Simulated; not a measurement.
(Ga,In)P: GaInP2

A 16-atom cell of (Ga,In)P started in the zinc blende structure, site fractions Ga 0.500, In 0.500, short-range order -0.33 in the first shell of the mixed sites (0 is random, a negative value favours unlike neighbours), space group P-4m2 at the end, an ordered arrangement that its symmetry holds.

The mixing enthalpy is taken against the end members in the zinc blende type, relaxed in the same cell and mesh.

Level of theory: PBE (plane waves to 420 eV, PAW). Spin–orbit coupling is left out; PBE gaps are too small against experiment. Its k-point mesh 4×4×4, Fermi–Dirac width 0.01 eV.

```
Quantity                                                                                                Value
----------------------------------------------------------  -------------------------------------------------
volume per atom                                                                                      23.55 Å³
In–P bonds                                                       2.554 Å on average, from 2.554 to 2.554 (16)
Ga–P bonds                                                       2.415 Å on average, from 2.415 to 2.415 (16)
mixing enthalpy per site of the mixed sublattice                                                       50 meV
departure of the mean lattice parameter from Vegard's line  under 0.15 %, inside the noise of the relaxations
PBE gap over the mesh and listed points off it                                                        0.76 eV
```

```
CELL_PARAMETERS angstrom
      0.00000     5.71676     5.76553
      5.71676     0.00000     5.76553
      5.71676     5.71676     0.00000
ATOMIC_POSITIONS crystal
  In 0.00000 0.00000 0.00000
  In 0.00000 0.00000 0.50000
  Ga 0.00000 0.50000 0.00000
  Ga 0.00000 0.50000 0.50000
  Ga 0.50000 0.00000 0.00000
  Ga 0.50000 0.00000 0.50000
  In 0.50000 0.50000 0.00000
  In 0.50000 0.50000 0.50000
  P  0.13539 0.13539 0.11461
  P  0.13539 0.13539 0.61461
  P  0.11461 0.61461 0.13539
  P  0.11461 0.61461 0.63539
  P  0.61461 0.11461 0.13539
  P  0.61461 0.11461 0.63539
  P  0.63539 0.63539 0.11461
  P  0.63539 0.63539 0.61461
```
